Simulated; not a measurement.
Surface energy of the (10-10) surface of WC-type WN in its 1x1 cell (cut with top plane W, bottom plane N), outermost plane spacing 0.83 Å in the ideal cut, worked from total energies, which count from the potentials' own zero.

Method: PBEsol, at the PBE geometry (plane waves to 420 eV, PAW).

Model: 10-atom slab, N5W5, 10.8 Å thick at the start, 13x13x1 mesh, Fermi-Dirac 0.1 eV, dipole correction, single point; on the structure that PBE left under its start's symmetry; no spin, no spin-orbit, no U.

| quantity | value |
|---|---|
| slab, N5W5 | -53176.0525 eV |
| bulk cell, NW, on the slab's in-plane mesh | -10635.5746 eV |
| area of one face | 8.325 Å² |

Task: What surface energy follows, as the mean over the slab's two faces?

Result: the slab holds N = 5 bulk cells, so E(slab) − N·E(bulk) = 1.820 eV. Divided by 2A = 16.65 Å² this is 109.3 meV/Å², and with 1 eV/Å² = 16.02 J/m², γ = 1.75 J/m².
